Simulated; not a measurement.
K, element substitutions

The parent structure is K in the bcc (W type) structure (space group Im-3m, No. 229).

```yaml
crystal:
  lattice:
    - [-2.60616, 2.60616, 2.60616]
    - [2.60616, -2.60616, 2.60616]
    - [2.60616, 2.60616, -2.60616]
  atoms:
    - { symbol: K, position: [0.00000, 0.00000, 0.00000] }
```

Each row replaces one element on all its sites; cell and atoms are relaxed.

Levels (PAW): PBEsol (420 eV, scalar-relativistic without spin-orbit coupling); r2SCAN (500 eV, spin-orbit coupling left out).

Pressures by level, all at the geometries relaxed with PBEsol:

```tsv
case	PBEsol	r2SCAN
base	0.0 GPa	0.3 GPa
K → Cs	0.0 GPa	0.3 GPa
K → Rb	0.0 GPa	0.3 GPa
K → Li	0.0 GPa	0.5 GPa
```

Single points use the geometry relaxed with PBEsol. Their cutoffs differ, which shifts pressures a little. Whether these cells are dynamically stable was not tested. All final runs are without spin polarisation.
